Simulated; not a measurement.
**Pulling apart zinc-blende CdTe on a (110) plane**

A periodic column of 12 atoms of zinc-blende CdTe on a (110) plane, 14.0 Å high with a cross-section of 30.99 Å², is opened rigidly by δ between two planes (CdTe and CdTe) that lie 2.34 Å apart in the crystal; no atom relaxes. E is the energy per area over the closed crystal. It reaches 0.82 J/m² at δ = 3.5 Å and 0.839 J/m² at 7 Å, which is taken as W, the work of separation into unrelaxed faces. Rose's binding relation, made for metals, has E = W·[1 - (1 + t)·exp(-t)] with t = δ/λ, so each row gives a t, and t should be a line through zero in δ. At large t a small error in W moves t much: 1 % in W is about 0.05 at t = 3. All values below come from PBE (plane waves to 420 eV, PAW). All rows share a 6×4×2 k mesh and Fermi-Dirac smearing of 0.05 eV (energies taken to zero smearing), without spin polarisation or spin-orbit coupling.

| δ (Å) | t | E (J/m²) |
|---|---|---|
| 0.30 | 0.53 | 0.084 |
| 0.45 | 0.81 | 0.162 |
| 0.60 | 1.08 | 0.247 |
| 0.80 | 1.46 | 0.359 |
| 1.00 | 1.84 | 0.460 |
| 1.70 | ? | ? |

Using a straight line, estimate the missing t at δ = 1.70 from the other rows, showing the fit.

With u = δ - 0.63, the rows have u = -0.33000, -0.18000, -0.03000, 0.17000, 0.37000. Means: u 0, t 1.144. About the means, the sum of products is 0.57590 and the sum of squares of u is 0.30800; the slope is their ratio. Least squares gives t = 1.144 + 1.870·u. Residuals (row less fit): 0.003, 0.003, -0.008, -0.002, 0.004; standard error 0.006 (degrees of freedom: 3). The slope gives λ = 0.53 Å, and the line's value at δ = 0 is -0.03, where the relation has zero. The relation's largest opening stress is W/(e·λ) = 0.839/(2.718 × 0.53) × 10 = 6 GPa; the steepest step between computed openings has 6 GPa. At the withheld row, u = 1.07000, so t = 1.144 + 1.870 × 1.07000 = 3.145. The calculation gives 3.17, 0.025 above the prediction (0.9 % of the range of t in the table). The row lies outside the fitted rows, so this is an extrapolation.

 Openings of 0.15, 1.3, 2.2 and 2.8 Å were run too and aren't shown. Only series are tabulated where E rises all the way to W of 0.6 J/m² or more and the shown t lie near a line through zero, so the table doesn't show how often the relation holds.

In energy, the predicted t means E = 0.839 × [1 - (1 + 3.14)·exp(-3.14)] = 0.69 J/m², against 0.69 J/m² from the run.

Each row is one calculation, so residuals can be the form's limits or numerical noise.
